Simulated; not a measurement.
ZnInGaO4 under a change: biaxial strain +1.00 %, plane normal [001], relaxed out of plane

Start from ZnInGaO₄ (space group R3m, No. 160), an ordered model with Ga and Zn in separate layers; in the real crystal they share their sites at random.

```xyz
7
Lattice="1.6780 0.9688 8.7047 -1.6780 0.9688 8.7047 0.0000 -1.9376 8.7047" Properties=species:S:1:pos:R:3 pbc="T T T"
In     0.0000     0.0000    26.0335
Ga     0.0000     0.0000     5.5611
Zn     0.0000     0.0000    20.4001
O      0.0000     0.0000     3.5640
O      0.0000     0.0000    22.9534
O      0.0000     0.0000     7.5411
O      0.0000     0.0000    18.4029
```

Cartesian axes are those of the cell as printed.

Modification: tensile biaxial strain of 1.00 % in the plane normal to [001], as in epitaxy on a mismatched substrate; the out-of-plane cell vector and the atoms relax.

Calculations: PBE (PAW, without spin-orbit coupling), earlier PAW set. Settings: 11×11×11 k-points, 0.05 eV Fermi–Dirac smearing.

The volume per atom grows by 0.126 Å³, from 12.13 Å³ to 12.25 Å³ and the space group stays R3m (No. 160). The shortest interatomic distance grows by 0.019 Å (1.938 Å → 1.957 Å) and the energy increases by 1.8 meV/atom. The pressure (mean of the normal stresses, compression positive) goes from zero to -15.7 kbar and the band gap is still 1.11 eV. The gap character stays direct at Γ and the width of the top valence band shrinks by 0.043 eV (0.45 eV → 0.40 eV). The electron mass becomes 0.17 mₑ out of plane, 0.18 mₑ in plane (at Γ) (base: 0.17 mₑ along c, 0.19 mₑ across (at Γ)) and the valence-band top at Γ (three highest levels, from the VBM) goes from 0.00, 0.00, -0.48 eV to 0.00, 0.00, -0.46 eV. The out-of-plane strain comes out as -0.95 % and the ratio −ε⊥/ε∥ amounts to 0.95. The mean in-plane stress (compression positive) amounts to -2.3 GPa.

Effective masses come from finite differences of ±0.01 Å⁻¹. Stability against distortions was not tested.
